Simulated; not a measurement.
wurtzite AlN, (10-10) cell, strained to GaN (held in plane at the lattice of GaN): strain +2.81 and +4.50 % in plane, -1.88 % along the normal after relaxing.

```xyz
8
Lattice="3.2181 0.0000 0.0000 0.0000 5.2437 0.0000 0.0000 0.0000 5.3197" Properties=species:S:1:pos:R:3 pbc="T T T"
Al     0.0000    -0.0002     0.0057
N      0.0000     1.9719     0.0232
Al     1.6091     2.6216     0.8809
N      1.6091     4.5937     0.8635
Al     1.6091    -0.0002     2.6656
N      1.6091     1.9719     2.6830
Al     0.0000     2.6216     3.5408
N      0.0000     4.5937     3.5233
```

Methods: PBE (plane waves to 420 eV, PAW); r2SCAN (plane waves to 500 eV, PAW); PBE with spin-orbit coupling (plane waves to 420 eV, PAW); HSE06 (plane waves to 420 eV, PAW); HSE06 with spin-orbit coupling (plane waves to 420 eV, PAW). Geometries and values that name no level are of the first. Values not marked SOC have no spin–orbit coupling; PBE gaps are too small against experiment. Its k-point mesh 10×6×6, Fermi–Dirac width 0.01 eV. HSE06 ran on meshes of its own (6×4×4, 5×3×3); its edges and gaps are taken over the mesh and over extra points off it, mostly where PBE has its edges.

All levels ran on one geometry.

| level | mesh | gap (eV) | valence edge over the mean potential (eV) | conduction edge (eV) |
|---|---|---|---|---|
| PBE | 10×6×6 | 3.45 | 3.32 | 6.77 |
| r2SCAN | 10×6×6 | 4.07 | 3.06 | 7.13 |
| HSE06 | 6×4×4 | 4.77 | 2.40 | 7.17 |
| PBE+SOC | 10×6×6 | 3.45 | 3.32 | 6.77 |
| HSE06+SOC | 5×3×3 | 4.77 | 2.40 | 7.17 |
